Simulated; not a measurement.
Start of a relaxation of (InAs)4/(CdS)4 wurtzite (10-10) superlattice on CdS (InAs held in this type, which need not be the stable form):

```yaml
crystal:
  lattice:
    - [4.19648, 0.00000, 0.00000]
    - [0.00000, 6.82890, 0.00000]
    - [0.00000, 0.00000, 30.00663]
  atoms:
    - { symbol: In, position: [0.00000, 0.00000, 0.00000] }
    - { symbol: As, position: [0.00000, 0.37600, 0.00000] }
    - { symbol: In, position: [0.50000, 0.50000, 0.04296] }
    - { symbol: As, position: [0.50000, 0.87600, 0.04296] }
    - { symbol: In, position: [0.50000, 0.00000, 0.12889] }
    - { symbol: As, position: [0.50000, 0.37600, 0.12889] }
    - { symbol: In, position: [0.00000, 0.50000, 0.17186] }
    - { symbol: As, position: [0.00000, 0.87600, 0.17186] }
    - { symbol: In, position: [0.00000, 0.00000, 0.25778] }
    - { symbol: As, position: [0.00000, 0.37600, 0.25778] }
    - { symbol: In, position: [0.50000, 0.50000, 0.30075] }
    - { symbol: As, position: [0.50000, 0.87600, 0.30075] }
    - { symbol: In, position: [0.50000, 0.00000, 0.38668] }
    - { symbol: As, position: [0.50000, 0.37600, 0.38668] }
    - { symbol: In, position: [0.00000, 0.50000, 0.42964] }
    - { symbol: As, position: [0.00000, 0.87600, 0.42964] }
    - { symbol: Cd, position: [0.00000, 0.00000, 0.51297] }
    - { symbol: S, position: [0.00000, 0.37600, 0.51297] }
    - { symbol: Cd, position: [0.50000, 0.50000, 0.55334] }
    - { symbol: S, position: [0.50000, 0.87600, 0.55334] }
    - { symbol: Cd, position: [0.50000, 0.00000, 0.63408] }
    - { symbol: S, position: [0.50000, 0.37600, 0.63408] }
    - { symbol: Cd, position: [0.00000, 0.50000, 0.67445] }
    - { symbol: S, position: [0.00000, 0.87600, 0.67445] }
    - { symbol: Cd, position: [0.00000, 0.00000, 0.75519] }
    - { symbol: S, position: [0.00000, 0.37600, 0.75519] }
    - { symbol: Cd, position: [0.50000, 0.50000, 0.79556] }
    - { symbol: S, position: [0.50000, 0.87600, 0.79556] }
    - { symbol: Cd, position: [0.50000, 0.00000, 0.87630] }
    - { symbol: S, position: [0.50000, 0.37600, 0.87630] }
    - { symbol: Cd, position: [0.00000, 0.50000, 0.91667] }
    - { symbol: S, position: [0.00000, 0.87600, 0.91667] }
```

The numbers are results of PBE (plane waves to 420 eV, PAW), not measurements. No spin–orbit coupling. Its k-point mesh 7×5×1, Fermi–Dirac width 0.01 eV.

Held fixed: cell quantities a, b, angles; free forces relaxed under 0.02 eV/Å.

**Question.** What does it relax into, and how much energy is released?

**Answer.** The energy falls by 0.208 eV, and the end has space group Pmc2_1, which the start had and the run cannot lower.

```yaml
crystal:
  lattice:
    - [4.19648, 0.00000, 0.00000]
    - [0.00000, 6.82890, 0.00000]
    - [0.00000, 0.00000, 30.20835]
  atoms:
    - { symbol: In, position: [0.00000, 0.99334, 0.00023] }
    - { symbol: As, position: [0.00000, 0.37416, 0.99710] }
    - { symbol: In, position: [0.50000, 0.47791, 0.04321] }
    - { symbol: As, position: [0.50000, 0.86263, 0.04356] }
    - { symbol: In, position: [0.50000, 0.98289, 0.12768] }
    - { symbol: As, position: [0.50000, 0.36574, 0.12733] }
    - { symbol: In, position: [0.00000, 0.48255, 0.17251] }
    - { symbol: As, position: [0.00000, 0.86552, 0.17315] }
    - { symbol: In, position: [0.00000, 0.98255, 0.25713] }
    - { symbol: As, position: [0.00000, 0.36552, 0.25649] }
    - { symbol: In, position: [0.50000, 0.48289, 0.30196] }
    - { symbol: As, position: [0.50000, 0.86574, 0.30231] }
    - { symbol: In, position: [0.50000, 0.97791, 0.38643] }
    - { symbol: As, position: [0.50000, 0.36263, 0.38608] }
    - { symbol: In, position: [0.00000, 0.49334, 0.42941] }
    - { symbol: As, position: [0.00000, 0.87416, 0.43254] }
    - { symbol: Cd, position: [0.00000, 0.00635, 0.51435] }
    - { symbol: S, position: [0.00000, 0.38660, 0.51179] }
    - { symbol: Cd, position: [0.50000, 0.51546, 0.55271] }
    - { symbol: S, position: [0.50000, 0.89002, 0.55596] }
    - { symbol: Cd, position: [0.50000, 0.01279, 0.63590] }
    - { symbol: S, position: [0.50000, 0.38973, 0.63286] }
    - { symbol: Cd, position: [0.00000, 0.51289, 0.67343] }
    - { symbol: S, position: [0.00000, 0.88944, 0.67602] }
    - { symbol: Cd, position: [0.00000, 0.01289, 0.75621] }
    - { symbol: S, position: [0.00000, 0.38944, 0.75362] }
    - { symbol: Cd, position: [0.50000, 0.51279, 0.79374] }
    - { symbol: S, position: [0.50000, 0.88973, 0.79678] }
    - { symbol: Cd, position: [0.50000, 0.01546, 0.87693] }
    - { symbol: S, position: [0.50000, 0.39002, 0.87368] }
    - { symbol: Cd, position: [0.00000, 0.50635, 0.91529] }
    - { symbol: S, position: [0.00000, 0.88660, 0.91785] }
```
